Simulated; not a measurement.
CaTi4Cu3O12 (Im-3, No. 204; start mp-22592) was calculated with PBEsol (PAW).

Settings: plane-wave cutoff 520 eV, 12×12×12 k mesh, Fermi–Dirac smearing 0.05 eV, spin-polarised start, scalar-relativistic PAW data made under PBE.

Cell (relaxed with PBEsol):

```
CaCu3Ti4O12
1.0
   -3.68144     3.68144     3.68144
    3.68144    -3.68144     3.68144
    3.68144     3.68144    -3.68144
Ca Ti Cu O
1 4 3 12
Direct
  0.00000   0.00000   0.00000
  0.50000   0.50000   0.50000
  0.00000   0.00000   0.50000
  0.50000   0.00000   0.00000
  0.00000   0.50000   0.00000
  0.50000   0.00000   0.50000
  0.50000   0.50000   0.00000
  0.00000   0.50000   0.50000
  0.87305   0.17628   0.69677
  0.12695   0.82372   0.30323
  0.47950   0.17628   0.30323
  0.52050   0.82372   0.69677
  0.69677   0.87305   0.17628
  0.30323   0.12695   0.82372
  0.30323   0.47950   0.17628
  0.69677   0.52050   0.82372
  0.17628   0.69677   0.87305
  0.82372   0.30323   0.12695
  0.17628   0.30323   0.47950
  0.82372   0.69677   0.52050
```

Task: Give the computed magnetic moment (largest site, within a sphere).

Result: 
* **magnetic moment (largest site, within a sphere)**: 0.54 μB

Note: the run was ferromagnetic (all Cu moments parallel), an assumed order, whereas the real compound is antiferromagnetic at low temperature; functionals without U or exact exchange can leave correlated insulators metallic, so the missing gap need not be real.

Moments are spin moments.

Computed values are for the static lattice.

Computing time: roughly 20 core-minutes.

A start named mp-… is a Materials Project structure, which can be a computed phase never made.

The program is a code for electronic structure.
